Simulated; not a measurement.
This input is the reference run, BaHfO$_{3}$ in the cubic perovskite structure (space group Pm-3m, No. 221), computed with DFT with PBEsol, PAW potentials and a 420 eV plane-wave cutoff, spin-orbit coupling left out:

Input:
```yaml
crystal:
  lattice:
    - [4.1575300683, 0, 0]
    - [0, 4.1575300683, 0]
    - [0, 0, 4.1575300683]
  atoms:
    - { symbol: Ba, position: [0, 0, 0] }
    - { symbol: Hf, position: [0.5, 0.5, 0.5] }
    - { symbol: O, position: [0.5, 0, 0.5] }
    - { symbol: O, position: [0, 0.5, 0.5] }
    - { symbol: O, position: [0.5, 0.5, 0] }
basis: { ecutwfc: 420, ecutrho_ratio: 4, xc_grid: 2, fft_grid_basis: typed }
kpoints: { mp_grid: { grid: [8, 8, 8] } }
hamiltonian:
  xc: pbesol
  dispersion: none
  pseudopotentials: { kind: paw }
scf: { occupations: { method: fermi_dirac, width: 0.05 }, convergence: { dr2_threshold: 0.0000000005 } }
output: { forces: true, stress: true }
checkpoint: { write: state.ck, write_every: 1000 }
```

Question: Write the input for this change: the cell is stretched by 1.20 % along z with no lateral relaxation, atoms relaxed at fixed cell.

Answer: 
Input:
```yaml
crystal:
  lattice:
    - [4.1575300683, 0, 0]
    - [0, 4.1575300683, 0]
    - [0, 0, 4.2074204291]
  atoms:
    - { symbol: Ba, position: [0, 0, 0] }
    - { symbol: Hf, position: [0.5, 0.5, 0.5] }
    - { symbol: O, position: [0.5, 0, 0.5] }
    - { symbol: O, position: [0, 0.5, 0.5] }
    - { symbol: O, position: [0.5, 0.5, 0] }
basis: { ecutwfc: 420, ecutrho_ratio: 4, xc_grid: 2, fft_grid_basis: typed }
kpoints: { mp_grid: { grid: [8, 8, 8] } }
hamiltonian:
  xc: pbesol
  dispersion: none
  pseudopotentials: { kind: paw }
scf: { occupations: { method: fermi_dirac, width: 0.05 }, convergence: { dr2_threshold: 0.0000000005 } }
relax: { f_tol: 0.005, max_steps: 50 }
output: { forces: true, stress: true }
checkpoint: { write: state.ck, write_every: 1000 }
```
This is the input that was run.

The cells carry an imposed strain or load. No phonon test of stability was made.
